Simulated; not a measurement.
ZnS (P3m1, No. 156, 28 atoms in the cell; start mp-556392; a measured phase of this formula has another space group): lattice parameter a by level of theory

No measured value is used here.

Question: Put these levels in order of the lattice parameter a that they give for ZnS (P3m1, No. 156, 28 atoms in the cell; start mp-556392; a measured phase of this formula has another space group), smallest first: LDA, PBEsol, r²SCAN.

Answer: LDA (3.743 Å), PBEsol (3.786 Å), r²SCAN (3.809 Å)

Cutoffs differ between the levels. The program's density-functional and Hartree–Fock values are scalar-relativistic unless marked +SOC, with PAW data made under PBE.

A start named mp-… is a Materials Project structure, which need not be a measured phase.
